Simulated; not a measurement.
## Convergence test for a (100) slab of KBr (cut from a parent of space group no. 225; 8 atoms in the cell)

```
KBr
1.0
    4.57345     0.00000     0.00000
   -4.57345     4.57345     0.00000
    0.00000     0.00000    23.88360
Br K
4 4
Direct
  0.00000   0.00000   0.29309
  0.00000   0.50000   0.43103
  0.00000   0.00000   0.56897
  0.00000   0.50000   0.70691
  0.00000   0.00000   0.43103
  0.00000   0.50000   0.29309
  0.00000   0.00000   0.70691
  0.00000   0.50000   0.56897
```

Level of theory: PBE (plane waves, PAW).

The starting cell comes from a database of computed structures (which also holds hypothetical and non-ambient phases and stackings), without a prior relaxation at this level. The slab is cut from that crystal, and its faces are unrelaxed. Its lattice was rescaled in the plane by a random factor within 2.5 % of one. Spin polarisation is off, though cut faces can carry moments; a gap of a slab can lie between surface states.

Held fixed: basis.ecutwfc = 420 eV; kpoints.mp_grid.grid = 5 5 1; hamiltonian.xc = pbe; hamiltonian.pseudopotentials = {kind: paw} (the program's default PAW files); scf.occupations.method = gaussian; scf.occupations.width = 0.272 eV.

ΔF is the free energy per atom less that of the last row (28.0).

The series runs over vacuum between outermost atoms (Å) = 3.0; 4.0; 5.0; 6.0; 8.0; 10.0; 12.0; 14.0; 15.0; 18.0; 22.0; 28.0.

### Question
From which setting on does the largest force stay within 0.005 eV/Å of the last one?

### Answer
From vacuum between outermost atoms (Å) = 8.0 on; the one before it is off by 0.0059 eV/Å. The value it settles on is 0.119 eV/Å at this level of theory and with the other settings as held.

### Question
From which setting on does the gap on the mesh stay within 0.02 eV of the last one?

### Answer
From vacuum between outermost atoms (Å) = 12.0 on; the one before it is off by 0.058 eV. The value it settles on is 4.469 eV at this level of theory and with the other settings as held.

```csv
vacuum between outermost atoms (Å),ΔF (meV/atom),largest force (eV/Å),gap on the mesh (eV),plane waves,iterations
3.0,-9.4,0.424,4.607,5307,6
4.0,-19.3,0.170,4.390,5703,6
5.0,-5.7,0.140,4.250,6081,6
6.0,-1.46,0.125,4.215,6541,6
8.0,-0.08,0.120,4.314,7355,6
10.0,0.00,0.119,4.411,8147,6
12.0,0.00,0.119,4.451,8953,6
14.0,0.00,0.119,4.463,9839,7
15.0,0.00,0.119,4.466,10155,7
18.0,0.00,0.119,4.468,11445,7
22.0,0.00,0.119,4.469,13059,7
28.0,0.00,0.119,4.469,15519,7
```

Gaps are taken between levels on the mesh.

Keys are those of the program.
